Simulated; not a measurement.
## Ca: response to strain

Base system: Ca in the fcc (Cu type) structure (space group Fm-3m, No. 225; a = 5.527 Å; relaxed with 0.1 eV smearing). Axes: x, y, z lie along the cube axes.

Strains are applied to the cell and any free atomic positions relax; under biaxial strain the out-of-plane vector relaxes too.

All numbers come from PBE (PAW; 420 eV plane waves; no SOC).

Candidates:
(a) biaxial strain +1.67 %, plane normal [111], relaxed out of plane
(b) biaxial strain −1.25 %, plane normal [111], relaxed out of plane
(c) biaxial strain −0.42 %, plane normal [111], relaxed out of plane
(d) biaxial strain +0.42 %, plane normal [111], relaxed out of plane
(e) biaxial strain +1.25 %, plane normal [111], relaxed out of plane

Order them by out-of-plane strain, lowest first.

(a) biaxial strain +1.67 %, plane normal [111], relaxed out of plane (-0.62 %), (e) biaxial strain +1.25 %, plane normal [111], relaxed out of plane (-0.45 %), (d) biaxial strain +0.42 %, plane normal [111], relaxed out of plane (-0.13 %), (c) biaxial strain −0.42 %, plane normal [111], relaxed out of plane (+0.19 %), (b) biaxial strain −1.25 %, plane normal [111], relaxed out of plane (+0.45 %)

No phonon test of stability was made.
